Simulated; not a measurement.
Response to strain in CdGa2Se4

Take CdGa2Se4 (space group I-4, No. 82; a = 5.726 Å, c = 10.781 Å) as the base. Axes: x, y, z lie along a, b, c of the conventional cell.

Strains are applied to the cell and any free atomic positions relax; under biaxial strain the out-of-plane vector relaxes too.

Calculations: PBEsol (plane waves to 420 eV, PAW, no spin-orbit coupling).

Notes on the quantities. energy relative to the base: free energy F; pressure: mean of the normal stresses, compression positive.

```tsv
case	energy relative to the base	pressure	out-of-plane strain
base	0 meV/atom	0.00 GPa	–
biaxial strain −3.00 %, plane normal [001], relaxed out of plane	+6.4 meV/atom	0.95 GPa	+3.31 %
biaxial strain −2.25 %, plane normal [001], relaxed out of plane	+3.5 meV/atom	0.68 GPa	+2.51 %
biaxial strain −1.50 %, plane normal [001], relaxed out of plane	+1.5 meV/atom	0.44 GPa	+1.69 %
biaxial strain −0.75 %, plane normal [001], relaxed out of plane	+0.4 meV/atom	0.21 GPa	+0.86 %
```

No phonon test of stability was made.

The program is an electronic-structure code.
